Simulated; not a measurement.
**Band gap of WTe2 (P6₃/mmc, No. 194, 6 atoms in the cell; start mp-1019322; a measured phase of this formula has another space group) at several levels of theory**

No measured value is used here.

Question: Put these levels in order of the band gap that they give for WTe2 (P6₃/mmc, No. 194, 6 atoms in the cell; start mp-1019322; a measured phase of this formula has another space group), smallest first: HSE06, LDA, PBE0, PBEsol+SOC, dielectric-dependent PBEsol hybrid.

Answer: PBEsol+SOC (0.54 eV), LDA (0.67 eV), dielectric-dependent PBEsol hybrid (1.00 eV), HSE06 (1.15 eV), PBE0 (1.75 eV)

Computed values are for a static lattice. Levels without +SOC have no spin–orbit coupling; where heavier elements are present it shifts gaps, mostly down, and can invert bands.  The dielectric-dependent PBEsol hybrid took an exact-exchange fraction of 0.063 (1/ε∞ as computed). Values are at the PBEsol cell; PBEsol+SOC at the PBE-D3(BJ) cell; LDA at the PBE-D3(BJ) cell. Cutoffs and k meshes differ between the levels. The program's density-functional and Hartree–Fock values are scalar-relativistic unless marked +SOC, with PAW data made under PBE.

A start named mp-… is a Materials Project structure, which need not be a measured phase.
